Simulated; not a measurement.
## A self-consistent single point of CrMo3 (R3m, 4 atoms in the cell) with the unnamed code

Level of theory: PBEsol, PAW files made with PBE (plane waves; the unnamed code).

Input:

Unnamed-code input:
```yaml
crystal:
  lattice:
    - [1.434312, 0.828101, 8.060220]
    - [-1.434312, 0.828101, 8.060220]
    - [0.000000, -1.656201, 8.060220]
  atoms:
    - { symbol: Cr, position: [0.876450, 0.876450, 0.876450] }
    - { symbol: Mo, position: [0.131053, 0.131053, 0.131053] }
    - { symbol: Mo, position: [0.706760, 0.706760, 0.706760] }
    - { symbol: Mo, position: [0.285743, 0.285743, 0.285743] }
basis:
  ecutwfc: 420.0 eV
kpoints:
  mp_grid: { grid: [8, 8, 8] }
hamiltonian:
  xc: pbesol
  pseudopotentials: { paw: { folder: ./paw }, kind: paw }
scf:
  occupations: { method: fermi_dirac, width: 0.1 eV }
output:
  forces: true
  eigenvalues: true
  stress: true
```

Output, abridged:

```
WARN dft: RAYON_NUM_THREADS=1 ignored (pool sized by the plan → 1); use --threads N
basis.fft_grid_basis auto: the FFT boxes are laid along the combinations [[1, 0, -1], [0, 1, -1], [0, 0, 1]] of the cell's own vectors, 2.869, 2.869 and 8.229 …
Pseudopotentials: kind: paw
Pseudopotential: Cr, paw, valence charge 14
Pseudopotential: Mo, paw, valence charge 14
Crystal: 4 atoms, lattice volume = 57.441 Å³
Basis set: ecut = 420 eV, 1143 PW (Γ), FFT grids on a1−a3, a2−a3, a3, exchange–correlation on 40×40×120 points (8 copies of the dense FFT grid, shifted against one another)
Bands: 34, of which v1, the nominal top of the filled ones, is band 28 counted from 1 (27 counted from 0)
Symmetry: 6 space group operations
Space group: R3m (ITA 160), of the structure as read, at distance tolerance 3.9e-5 Å
k-points: 65 of 512 (time reversal used)
PAW frozen core: Cr, regenerated for the run's functional, and the local potential with it
PAW frozen core: Mo, regenerated for the run's functional, and the local potential with it
Initial density: superposition of atomic densities (chi_scale 0.1, normalization cell, long waves kept (reshape's long-wave potential 0.49 eV rms))
Initial wavefunctions: pseudopotential atomic-orbital guess
Eigensolver: davidson
Functional: x = pbesol(κ = 0.804, μ = 0.12345679012345678), c = pbesol(β = 0.046)
SCF iter   1: F=—  HF=-18051.756740 eV  |F-HF|=—  |Δ(HF+E_count)|=         —  Δρ=2.84e-1  dr2=2.47e2  ethr=3.10e-3  ⟨swp⟩=5.2  Hψ=7367  notcnv=0
all-band conjugate gradients solve this SCF's bands
preconditioner: auto → Kerker (q_TF=auto, 2.717 Å⁻¹)
SCF iter   2: F=—  HF=-18042.642605 eV  |F-HF|=—  |Δ(HF+E_count)|=    9.11e0  Δρ=1.08e-1  dr2=4.51e1  ethr=3.10e-3  ⟨swp⟩=3.0  Hψ=4366  notcnv=0
SCF iter   3: F=—  HF=-18040.014610 eV  |F-HF|=—  |Δ(HF+E_count)|=    2.63e0  Δρ=3.15e-2  dr2=8.49e-1  ethr=3.10e-3  ⟨swp⟩=3.1  Hψ=5245  notcnv=0
SCF iter   4: F=—  HF=-18039.928407 eV  |F-HF|=—  |Δ(HF+E_count)|=   8.62e-2  Δρ=8.76e-3  dr2=1.33e-1  ethr=1.52e-3  ⟨swp⟩=2.4  Hψ=3229  notcnv=0
SCF iter   5: F=—  HF=-18039.910123 eV  |F-HF|=—  |Δ(HF+E_count)|=   1.83e-2  Δρ=2.27e-3  dr2=1.97e-2  ethr=2.37e-4  ⟨swp⟩=2.2  Hψ=2906  notcnv=0
SCF iter   6: F=—  HF=-18039.908404 eV  |F-HF|=—  |Δ(HF+E_count)|=   1.72e-3  Δρ=5.34e-4  dr2=3.14e-4  ethr=3.52e-5  ⟨swp⟩=1.6  Hψ=2445  notcnv=0
SCF iter   7: F=—  HF=-18039.908340 eV  |F-HF|=—  |Δ(HF+E_count)|=   6.34e-5  Δρ=2.03e-4  dr2=4.96e-5  ethr=5.61e-7  ⟨swp⟩=2.0  Hψ=2954  notcnv=0
SCF iter   8: F=—  HF=-18039.908340 eV  |F-HF|=—  |Δ(HF+E_count)|=   3.41e-7  Δρ=3.23e-5  dr2=4.79e-7  ethr=8.85e-8  ⟨swp⟩=1.1  Hψ=2215  notcnv=0
SCF iter   9: F=—  HF=-18039.908340 eV  |F-HF|=—  |Δ(HF+E_count)|=   1.31e-7  Δρ=1.51e-5  dr2=3.37e-7  ethr=1.79e-10  ⟨swp⟩=5.7  Hψ=8868  notcnv=0
SCF iter  10: F=-18039.908340 eV  HF=-18039.908340 eV  |F-HF|=8.96e-9  |Δ(HF+E_count)|=   2.13e-8  Δρ=2.98e-6  dr2=1.02e-8  ethr=1.79e-10  ⟨swp⟩=2.0  Hψ=6549  notcnv=0
SCF 1 converged in 10 iterations: F = -18039.908340 eV  dr2 = 1.02e-8
SCF converged after 10 iterations
Free energy (F): -18039.908340 eV
Harris-Foulkes:  -18039.908340 eV  (|F-HF|=8.96e-9)
Internal energy: -18039.773261 eV  (E = F + TS)
E sigma→0 (E₀):  -18039.840800 eV
Entropy (-TS):   -0.135079 eV (-33.770 meV/atom)
Fermi energy:    20.805631 eV
--- Per-component energies (eV) ---
  E_band       = -281.359202
  E_kinetic    = 1579.524368
  E_local      = -3564.198689  (includes V_loc(G=0)·N_el)
  E_nonlocal   = 497.512100
  E_hartree    = 1384.788886
  E_xc         = -643.129329
  E_vxc        = -807.947887  (∫ρ·V_xc dr)
  E_paw        = -10655.828067  (= ΣΔE_a)
  E_vpaw       = -755.826154  (= ΣTr[D̂ρ^β])
  E_aug_tail   = 0.000890  (compensation charges beyond the density's cutoff)
  E_ewald      = -6639.231319
  E_core_change = 0.787900  (= ΣΔE_core)
  E_smearing   = -0.135079  (= −TS)
  E_closure    = 0.000000  (closes the sum)
  Σ components = -18039.908340   (vs F -18039.908340, Δ=0.00e0)
--- Forces (eV/Å), atoms counted from 1 ---
  atom   1  Cr     0.00000000     0.00000000     0.09138286
  atom   2  Mo     0.00000000    -0.00000000    -0.12959381
  atom   3  Mo     0.00000000     0.00000000     0.02961894
  atom   4  Mo     0.00000000     0.00000000     0.00858703
  max |Σ_I F_I| component: 4.98e-6 eV/Å
--- Stress (GPa, compression-positive) ---
        5.924186       0.000000       0.000000
        0.000000       5.924186       0.000000
        0.000000       0.000000       6.297663
  P = ⅓ Tr σ = 6.0487 GPa (60.487 kbar)
  The stress holds the Pulay correction. Without it, at fixed plane waves, as pw.x and ABINIT print it: P = 6.0159 GPa
--- Band table (eV; the first three rows and the last of 65) ---
  k-point 0: bands = ["-50.4120", "-39.9161", "-39.7657", "-39.6298", "-21.9284", "-21.7942", "-21.7942", "-14.5195", "-13.9691", "-13.5518", "-13.5518", "-13.4197", "-13.4197", "-13.3074", "-13.3074", "-13.2766", "13.6116", "15.6615", "15.8058", [...]
  k-point 1: bands = ["-50.4072", "-39.8901", "-39.7459", "-39.6189", "-21.9236", "-21.8301", "-21.8028", "-14.4807", "-13.9940", "-13.6724", "-13.5944", "-13.5567", "-13.4518", "-13.4249", "-13.3272", "-13.2703", "14.1359", "16.0918", "16.2501", [...]
  k-point 2: bands = ["-50.3957", "-39.8250", "-39.6973", "-39.5948", "-21.9161", "-21.9121", "-21.8235", "-14.4074", "-14.1671", "-13.9122", "-13.8366", "-13.6932", "-13.5879", "-13.5271", "-13.3789", "-13.3193", "15.4132", "16.4620", "16.7010", [...]
  k-point 64: bands = ["-50.4120", "-39.9179", "-39.7617", "-39.6321", "-21.9282", "-21.7942", "-21.7942", "-14.5563", "-13.8939", "-13.5527", "-13.5527", "-13.4176", "-13.4176", "-13.3154", "-13.3086", "-13.3086", "14.2944", "14.5038", "15.8989", [...]
```

The run converged in 10 iterations.

The starting cell comes from a database of computed structures (which also holds hypothetical and non-ambient phases and stackings), without a prior relaxation at this level. Its lattice was rescaled by a random factor within 2.5 % of one. Spin polarisation is off. With a pressure of about 6 GPa the cell is away from its equilibrium volume at this level. The unnamed code's pressure includes its estimate of the finite-basis (Pulay) stress.
